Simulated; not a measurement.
Input:

```
CELL_PARAMETERS angstrom
      2.09385     1.20889     3.69173
     -2.09385     1.20889     3.69173
      0.00000    -2.41777     3.69173
ATOMIC_POSITIONS crystal
  Ge 0.99212 0.99212 0.99212
  Te 0.52889 0.52889 0.52889
```

All values below come from r2SCAN with spin-orbit coupling, rigid bands (plane waves, PAW). Geometry: cell and atoms relaxed with r2SCAN.

### Question
Predict the hole conductivity mass (n e² τ/σ) in the limit of light doping at 300 K, by direction if it differs.

### Answer
0.195 (x), 0.195 (y), 0.29 (z) mₑ.

### Question
Predict the electron conductivity mass (n e² τ/σ) in the limit of light doping at 300 K, by direction if it differs.

### Answer
0.33 (x), 0.33 (y), 0.109 (z) mₑ.

### Question
And the band gap?

### Answer
0.47 eV at this level; semilocal functionals usually fall short of the measured gap.

Rigid bands, one relaxation time for all states, no polarons.
